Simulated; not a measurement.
**ZrS2 under a change: Zr → Ti**

Take ZrS2 in the CdI2 type structure (space group P-3m1, No. 164; a = 3.6743 Å, c = 5.8603 Å; layered, stacked along the Cartesian z axis) as the base.

The change: full substitution Zr → Ti, then cell and atoms are relaxed.

Level of theory: r2SCAN+rVV10 (PAW, without spin-orbit coupling). Settings: 16×16×8 k-points, 0.05 eV Fermi–Dirac smearing, for the changed cell.

The volume per atom decreases by 3.57 Å³ to 19.27 Å³ and the density shrinks by 0.55 g/cm³ (3.77 g/cm³ → 3.22 g/cm³). The c/a ratio rises by 0.088 (1.595 → 1.683) and the space group remains P-3m1 (No. 164). The shortest interatomic distance drops by 0.146 Å, from 2.565 Å to 2.419 Å and the band gap decreases by 1.04 eV, from 1.17 eV to 0.13 eV. The gap character changes from indirect, K–Γ (87 % along) → L to indirect, Γ → L and the smallest direct gap decreases by 1.192 eV (1.81 eV → 0.61 eV). The width of the top valence band increases by 0.67 eV, from 1.97 eV to 2.64 eV and the valence-band top at Γ (three highest levels, from the VBM) comes out as 0.00, 0.00, -0.15 eV.

Cost of the whole job for the changed cell (relaxation, final SCF and bands): very roughly 4 core-minutes.

Whether these cells are dynamically stable was not tested. All final runs are without spin polarisation. The zero or small gap of TiS2 can change with the level of theory.
